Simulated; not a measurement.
**BaTiO3, pressure series**

Start from BaTiO3 in the cubic perovskite structure (space group Pm-3m, No. 221; a = 3.935 Å).

Cell and atoms are relaxed at each pressure.

The values are results of LDA (PAW, no spin-orbit coupling), not measurements.

Only one of these has a direct gap. Which?
(A) pressure −1 GPa
(B) pressure 0.7 GPa
(C) pressure 10 GPa
(D) pressure 1.5 GPa

C, pressure 10 GPa. Computed: pressure 1.5 GPa: indirect, R → Γ; pressure 0.7 GPa: indirect, R → Γ; pressure −1 GPa: indirect, R → Γ; pressure 10 GPa: direct at Γ

Load acts through the strain it causes; cell and atoms are relaxed under it. Whether these cells are dynamically stable was not tested. No other phases were tried under pressure. All final runs are without spin polarisation. Many cubic perovskites are stable only at high temperature; tilts and polar distortions were not tested. This is not the structure that BaTiO3 has at room temperature and ambient pressure.
